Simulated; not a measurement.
The parent structure is HfO2 (space group P4_2/nmc, No. 137; a = 3.6044 Å, c = 5.2643 Å).

The values are results of Kohn–Sham DFT with the PBE functional, run with PAW and 420 eV plane waves, scalar-relativistic without spin-orbit coupling, not measurements.

For the base:

* **Gap between the host's bands**: 4.67 eV
* **Gap character**: indirect, Z → Γ

It is then changed as follows: hole doping at 7.0×10^21 cm⁻³ (0.479 per cell), with a uniform compensating background at fixed cell and a 300 K Fermi–Dirac width.

Q: What happens to the gap between the host's bands?

A: The gap between the host's bands goes up by 0.10 eV to 4.77 eV.

Q: What does the calculation give for the Fermi level from band edge after the change?

A: The Fermi level relative to the doped band's edge (positive inside the band; to 0.05 eV) is +0.15 eV.

Q: What does the calculation give for the largest internal atomic displacement after the change?

A: The largest internal atomic displacement is 0.040 Å.

Q: What does the calculation give for the gap character after the change?

A: The gap character becomes indirect, A → Γ (base: indirect, Z → Γ).

The runs are not spin-polarised, so a possible magnetic state of the holes in the O 2p bands was not tried. Charged cell with a jellium background: band edges are those of the host's band count, energies are not comparable with the neutral cell, and many-body gap narrowing is missing. Spin-orbit coupling, missing from the scalar runs, can matter with Hf. Whether these cells are dynamically stable was not tested. This is not the structure that HfO2 has at room temperature and ambient pressure.
